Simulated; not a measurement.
The parent structure is InAs in the zinc blende structure (space group F-43m, No. 216).

```xyz
2
Lattice="0.0000 3.0932 3.0932 3.0932 0.0000 3.0932 3.0932 3.0932 0.0000" Properties=species:S:1:pos:R:3 pbc="T T T"
As     4.6397     4.6397     4.6397
In     0.0000     0.0000     0.0000
```

Cartesian axes are those of the cell as printed.

Level of theory: PBE, spin-orbit coupling left out.

Strains are applied to the cell and any free atomic positions relax.

One change was made to it. Results:

| quantity | base | after |
|---|---|---|
| energy relative to the base (free energy F) | 0 meV/atom | +1.5 meV/atom |
| pressure (mean of the normal stresses, compression positive) | 0.0 GPa | -0.7 GPa |
| band gap | zero | zero |
| shortest interatomic distance | 2.679 Å | 2.693 Å |

Task: What was done to the base?
A) tensor shear ε_yz = −3.82 %
B) isotropic strain +1.45 %
C) uniaxial strain ε_yy = +1.54 %
D) isotropic strain +3.93 %

Result: C, uniaxial strain ε_yy = +1.54 %. For comparison, the energy relative to the base in the other runs: isotropic strain +1.45 % gives +8.0 meV/atom; isotropic strain +3.93 % gives +54 meV/atom; tensor shear ε_yz = −3.82 % gives +18 meV/atom.

The mesh was chosen for an insulator and is coarse for the gapless case. No phonon test of stability was made. The final runs are not spin-polarised. The zero or small gap of InAs can change with the level of theory.
